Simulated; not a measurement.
A periodic model of molten Ge₅₄Se₁₀₈: The frame is taken from the liquid, at a set temperature of 1300 K (mean kinetic temperature of the stretch 1307 K), run with the CHGNet potential and a short-range wall. The volume is set by the preparation, not predicted. It is a model cell: composition and starting density were chosen by hand, and all elements were melted together. Levels lie close to the Fermi energy in this frame, and no moments were tried. The stretch lasted under a few ps.

```
CELL_PARAMETERS angstrom
     16.85085     0.00000     0.00000
      0.00000    16.85085     0.00000
      0.00000     0.00000    16.85085
ATOMIC_POSITIONS crystal
  Ge 0.56493 0.15068 0.78174
  Ge 0.90759 0.20322 0.70425
  Ge 0.79131 0.36902 0.26114
  Ge 0.59574 0.52533 0.18553
  Ge 0.10604 0.18794 0.53139
  Ge 0.80092 0.76943 0.85063
  Ge 0.76329 0.86755 0.21727
  Ge 0.74408 0.44389 0.02804
  Ge 0.27281 0.98107 0.83126
  Ge 0.52606 0.98220 0.87013
  Ge 0.37650 0.86407 0.45898
  Ge 0.80813 0.86507 0.36129
  Ge 0.17136 0.89610 0.23820
  Ge 0.07582 0.22335 0.02996
  Ge 0.18183 0.80093 0.06762
  Ge 0.99060 0.53976 0.34301
  Ge 0.44201 0.72352 0.58053
  Ge 0.57745 0.32822 0.42322
  Ge 0.86702 0.59601 0.60627
  Ge 0.48142 0.80887 0.96302
  Ge 0.10738 0.63977 0.97323
  Ge 0.76686 0.14873 0.30511
  Ge 0.77919 0.18256 0.99814
  Ge 0.68759 0.60080 0.94080
  Ge 0.61413 0.21030 0.23964
  Ge 0.41405 0.05650 0.34000
  Ge 0.33265 0.61649 0.89321
  Ge 0.71811 0.72006 0.59233
  Ge 0.29916 0.23722 0.43132
  Ge 0.79860 0.64054 0.40725
  Ge 0.20827 0.84226 0.54585
  Ge 0.48027 0.19885 0.47636
  Ge 0.98130 0.55050 0.01360
  Ge 0.67954 0.95297 0.54128
  Ge 0.08905 0.36981 0.73352
  Ge 0.06406 0.94662 0.45272
  Ge 0.15650 0.98469 0.70192
  Ge 0.84423 0.99860 0.60124
  Ge 0.65887 0.65807 0.35288
  Ge 0.25052 0.43191 0.26350
  Ge 0.33978 0.41962 0.53545
  Ge 0.99906 0.10063 0.24787
  Ge 0.31131 0.35505 0.74561
  Ge 0.44957 0.13934 0.94115
  Ge 0.80297 0.97657 0.81113
  Ge 0.96077 0.70973 0.78862
  Ge 0.49454 0.35203 0.78131
  Ge 0.95185 0.32170 0.86898
  Ge 0.12731 0.50167 0.17921
  Ge 0.28740 0.05797 0.15191
  Ge 0.32408 0.58129 0.48568
  Ge 0.86209 0.76636 0.00503
  Ge 0.45336 0.54541 0.74989
  Ge 0.12074 0.88121 0.89921
  Se 0.22685 0.57526 0.99690
  Se 0.57329 0.78754 0.06442
  Se 0.15289 0.08828 0.80878
  Se 0.05167 0.99030 0.02187
  Se 0.17964 0.84394 0.68238
  Se 0.25553 0.92034 0.95332
  Se 0.58154 0.48550 0.42689
  Se 0.15570 0.33121 0.99442
  Se 0.98941 0.51189 0.59538
  Se 0.00444 0.57324 0.17396
  Se 0.50128 0.06289 0.22447
  Se 0.41360 0.20690 0.33685
  Se 0.67028 0.66772 0.05894
  Se 0.77507 0.67083 0.71375
  Se 0.61296 0.23686 0.53496
  Se 0.16856 0.29945 0.42062
  Se 0.39807 0.83941 0.81180
  Se 0.90272 0.87435 0.10846
  Se 0.05461 0.24302 0.18791
  Se 0.75409 0.11189 0.58341
  Se 0.33112 0.17904 0.08995
  Se 0.17427 0.70639 0.83294
  Se 0.67657 0.82514 0.82934
  Se 0.19973 0.80755 0.39037
  Se 0.23023 0.43785 0.10928
  Se 0.90907 0.18749 0.31969
  Se 0.66839 0.45544 0.76040
  Se 0.04872 0.41302 0.96994
  Se 0.19013 0.30157 0.63581
  Se 0.48899 0.63979 0.23086
  Se 0.34184 0.95590 0.55698
  Se 0.40725 0.38466 0.18287
  Se 0.12927 0.10260 0.02064
  Se 0.44148 0.53046 0.53438
  Se 0.43969 0.54186 0.88781
  Se 0.65667 0.00741 0.76565
  Se 0.03344 0.11601 0.67680
  Se 0.35231 0.73436 0.97641
  Se 0.74428 0.23539 0.19510
  Se 0.18686 0.45224 0.80429
  Se 0.60448 0.65186 0.53160
  Se 0.38408 0.67137 0.70573
  Se 0.09349 0.17363 0.39299
  Se 0.83797 0.57224 0.99258
  Se 0.63777 0.84784 0.63644
  Se 0.12558 0.76881 0.20418
  Se 0.42781 0.14558 0.76065
  Se 0.30500 0.16889 0.93369
  Se 0.71129 0.30548 0.41127
  Se 0.48097 0.06404 0.46432
  Se 0.71787 0.98151 0.34783
  Se 0.89741 0.14141 0.06143
  Se 0.58514 0.09267 0.98628
  Se 0.95211 0.73127 0.65260
  Se 0.18440 0.06928 0.27455
  Se 0.79374 0.32682 0.95710
  Se 0.26296 0.70575 0.54476
  Se 0.51313 0.73833 0.82833
  Se 0.36074 0.72151 0.33938
  Se 0.44953 0.36662 0.63501
  Se 0.20756 0.49985 0.53030
  Se 0.18193 0.59369 0.75900
  Se 0.27273 0.02430 0.38182
  Se 0.51190 0.85896 0.52694
  Se 0.44992 0.95456 0.99421
  Se 0.02890 0.58935 0.83451
  Se 0.77651 0.52180 0.50634
  Se 0.91935 0.86821 0.93228
  Se 0.05214 0.85265 0.56602
  Se 0.35580 0.32027 0.86993
  Se 0.59601 0.49384 0.00060
  Se 0.47160 0.29522 0.99803
  Se 0.92915 0.21504 0.56328
  Se 0.10173 0.47535 0.40346
  Se 0.63829 0.22680 0.68402
  Se 0.02859 0.77611 0.96970
  Se 0.90315 0.41500 0.36315
  Se 0.66261 0.12034 0.39770
  Se 0.93689 0.64673 0.42258
  Se 0.25463 0.67092 0.11441
  Se 0.83434 0.45900 0.13271
  Se 0.85185 0.89312 0.69924
  Se 0.59109 0.57307 0.73283
  Se 0.84727 0.75418 0.28108
  Se 0.34801 0.39653 0.39479
  Se 0.97637 0.91941 0.35199
  Se 0.92733 0.02464 0.48910
  Se 0.34616 0.24758 0.55269
  Se 0.17610 0.56237 0.30387
  Se 0.77703 0.92634 0.06760
  Se 0.65920 0.81302 0.29092
  Se 0.72658 0.56096 0.26087
  Se 0.05513 0.24768 0.80148
  Se 0.29565 0.85711 0.15663
  Se 0.39008 0.87225 0.32363
  Se 0.77158 0.13202 0.86933
  Se 0.81445 0.86995 0.51943
  Se 0.56986 0.18053 0.09649
  Se 0.46634 0.48245 0.31529
  Se 0.85233 0.08832 0.20004
  Se 0.04364 0.38137 0.23115
  Se 0.54466 0.36355 0.21655
  Se 0.57405 0.33387 0.90084
  Se 0.03303 0.93692 0.79606
  Se 0.82684 0.33478 0.80648
  Se 0.49917 0.65946 0.36787
  Se 0.96315 0.40149 0.68067
  Se 0.61776 0.06077 0.64550
```

Level of theory: PBE, scalar-relativistic without spin-orbit coupling, PAW (unnamed code default set, large-core Se) (plane waves to 420 eV). Sampling: the zone centre alone; Fermi-Dirac width 0.1 eV; no spin polarisation. One k-point is coarse where levels lie close to the Fermi energy, as here: forces can move by some tenths of an eV/Å on a denser mesh.

Task: What static pressure (without the ions' kinetic part) does the frame have on this sampling and cutoff?

Result: 1.15 GPa

Task: What forces act on the atoms?

Result: 
```
atom      Fx     Fy     Fz
-----  -----  -----  -----
Ge1     0.15   0.30   0.67
Ge2     0.26  -0.47   0.06
Ge3     0.32   1.24   0.56
Ge4     0.00   0.41   0.05
Ge5    -0.40   0.31   1.63
Ge6     0.22  -0.36  -0.24
Ge7     0.56   0.69  -1.26
Ge8    -0.28   0.67  -0.26
Ge9     0.43   0.65  -0.88
Ge10   -0.99  -0.34   0.16
Ge11    0.45  -0.65   0.94
Ge12    1.04   0.51   1.50
Ge13    0.85  -0.28   0.94
Ge14   -2.94   1.41   0.92
Ge15    0.49  -0.50   0.77
Ge16   -1.41  -0.76  -0.72
Ge17    0.42  -0.22  -0.85
Ge18   -1.00   1.49  -0.79
Ge19    0.01   0.28  -0.54
Ge20   -0.70  -0.56  -0.94
Ge21   -1.38   1.00  -1.20
Ge22    0.62  -0.47   1.00
Ge23   -0.67  -0.22   0.35
Ge24   -0.14  -0.36  -1.68
Ge25   -2.00  -0.02   0.44
Ge26    0.19   0.51  -0.88
Ge27   -2.30   1.89  -0.52
Ge28   -0.61   1.01  -0.88
Ge29   -0.45  -0.03  -2.44
Ge30   -0.48  -0.62   0.69
Ge31    0.24   0.43  -1.46
Ge32   -0.89   1.21  -0.04
Ge33    0.57  -0.18   0.48
Ge34   -0.41  -0.67  -0.78
Ge35    1.33  -0.66  -0.68
Ge36    0.49   0.28   0.90
Ge37   -1.03   0.50  -0.36
Ge38    0.31  -0.09  -0.17
Ge39   -0.35   0.69  -0.28
Ge40    0.57  -0.85   0.22
Ge41   -0.10  -0.02   0.76
Ge42    0.08  -0.27  -0.11
Ge43   -0.98   0.47  -1.54
Ge44   -0.26   0.60  -0.46
Ge45   -0.28  -0.42   0.80
Ge46    0.12   0.28   1.00
Ge47   -0.11   0.09  -0.01
Ge48    0.23   0.32   1.26
Ge49   -1.12  -0.33   0.18
Ge50    0.05  -0.58  -0.11
Ge51   -1.08   1.09  -1.24
Ge52   -0.61  -1.02   1.51
Ge53   -0.52  -0.40  -1.50
Ge54   -0.51   0.31   0.12
Se55    1.62  -0.89   0.25
Se56    0.90  -0.36   0.56
Se57    0.40   0.18   0.31
Se58   -0.61  -0.60   0.03
Se59    0.37  -0.96   1.98
Se60   -0.11   0.00   0.32
Se61   -0.62  -0.48  -0.67
Se62    1.51  -0.32  -0.48
Se63    0.08  -0.27   0.17
Se64   -0.14   0.20  -0.70
Se65   -0.67   0.04   0.27
Se66   -0.66  -0.04  -0.44
Se67   -0.50   1.63   1.65
Se68   -0.10  -0.64   0.58
Se69    0.39  -0.06   1.42
Se70   -0.23  -0.56  -0.54
Se71    1.17  -0.25  -0.14
Se72   -0.12   0.12   0.26
Se73    0.57   0.13  -0.73
Se74    0.43  -0.33   0.32
Se75   -0.02   0.27  -0.87
Se76    0.36   1.51   0.68
Se77   -0.19   0.52   0.13
Se78    0.00   0.63  -0.14
Se79    0.75   0.02   0.48
Se80    0.04   0.80   1.57
Se81   -1.01   0.31  -0.04
Se82   -1.26   0.66  -0.31
Se83   -0.02   0.45   0.92
Se84    0.61  -0.62  -0.92
Se85   -1.41   0.02  -0.31
Se86   -0.03   0.32  -0.07
Se87    2.56  -2.10  -0.04
Se88    0.42   0.24   0.65
Se89    2.22  -1.71   1.68
Se90    0.24  -0.42   0.34
Se91   -0.03  -0.29  -0.02
Se92    0.26   0.40   0.23
Se93    0.57   0.91  -1.09
Se94    0.21  -0.20   0.18
Se95   -0.21   0.00   0.26
Se96    0.07  -0.30   0.88
Se97   -0.19   0.36  -0.81
Se98   -1.00  -0.20  -0.51
Se99    0.10  -0.58   0.11
Se100  -1.00  -0.75  -0.35
Se101   0.00  -0.30   0.60
Se102  -0.82  -0.05   1.04
Se103   1.61   0.22  -0.69
Se104   0.74  -1.88   0.88
Se105  -0.49   1.03  -0.33
Se106   0.61  -0.40   0.39
Se107   0.96  -0.23  -0.24
Se108   0.15  -0.21  -0.91
Se109   0.75   0.06  -0.03
Se110   0.05  -0.02  -0.77
Se111   0.31   0.09   0.54
Se112  -0.69   1.47   0.42
Se113   0.11   0.86   0.53
Se114  -0.62  -0.06   0.56
Se115   0.66  -0.30   0.40
Se116   0.19  -0.52  -0.94
Se117  -0.35   0.33  -0.19
Se118   0.06  -0.70   0.27
Se119   0.18  -0.62   0.04
Se120  -0.49  -0.60   0.30
Se121   0.15   0.67  -0.16
Se122   0.01   1.98  -1.70
Se123   0.12  -0.06  -0.40
Se124   0.54  -0.09   0.13
Se125   0.72  -0.42   0.23
Se126   0.80  -0.69  -0.60
Se127   0.47  -0.32  -0.30
Se128   0.50   0.48   0.26
Se129  -0.09   1.46   0.17
Se130  -0.17  -0.23   0.20
Se131  -0.13   0.26  -0.29
Se132   0.15  -0.53  -0.54
Se133   0.74   0.50   0.45
Se134  -0.56   0.25  -0.22
Se135  -0.05  -0.70   1.60
Se136   0.38   0.53  -0.13
Se137   1.28  -0.30   0.05
Se138   0.61  -0.69  -0.29
Se139   0.21  -0.39  -0.54
Se140  -1.12  -0.03  -1.26
Se141   0.61   0.26  -0.29
Se142   1.14  -0.55   2.23
Se143   0.73   0.06   0.26
Se144  -0.03  -0.61   0.36
Se145  -1.48  -1.17   0.92
Se146  -0.40  -0.11  -0.07
Se147  -0.11  -0.07  -0.08
Se148  -0.39   0.45  -0.16
Se149   0.34  -0.35  -1.18
Se150   0.24  -0.18  -0.44
Se151  -0.21  -0.62  -0.31
Se152  -0.47   0.36   0.22
Se153   0.66  -0.15   0.69
Se154   0.46  -1.15  -1.73
Se155  -0.03  -0.18  -0.22
Se156   0.00  -0.32   0.04
Se157  -0.13  -0.14   0.60
Se158   0.62  -0.22  -0.36
Se159  -0.38   0.19  -0.17
Se160  -0.34   0.43   0.16
Se161  -0.22   0.45  -0.31
Se162   0.23  -0.32  -0.89
```
(forces in eV/Å)
